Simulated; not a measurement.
## ZnCu2SnS4: response to strain

The reference is ZnCu2SnS4 (space group I-4, No. 82; a = 5.3175 Å, c = 10.6431 Å). Axes: x, y, z lie along a, b, c of the conventional cell.

Strains are applied to the cell and any free atomic positions relax.

Level of theory: LDA, PAW, cutoff 420 eV, no spin-orbit coupling.

Notes on the quantities. energy relative to the base: free energy F.

```json
[
 {"variant": "base", "shortest interatomic distance": "2.245 Å", "band gap": "0.14 eV", "energy relative to the base": "0 meV/atom"},
 {"variant": "uniaxial strain ε_xx = −3.00 %", "shortest interatomic distance": "2.221 Å", "band gap": "0.21 eV", "energy relative to the base": "+6.3 meV/atom"},
 {"variant": "uniaxial strain ε_xx = −2.25 %", "shortest interatomic distance": "2.227 Å", "band gap": "0.20 eV", "energy relative to the base": "+3.5 meV/atom"},
 {"variant": "uniaxial strain ε_xx = −0.75 %", "shortest interatomic distance": "2.239 Å", "band gap": "0.17 eV", "energy relative to the base": "+0.4 meV/atom"}
]
```

No phonon test of stability was made. The final runs are not spin-polarised. A zero or small gap of ZnCu2SnS4 can be the functional's error rather than a property of the material.
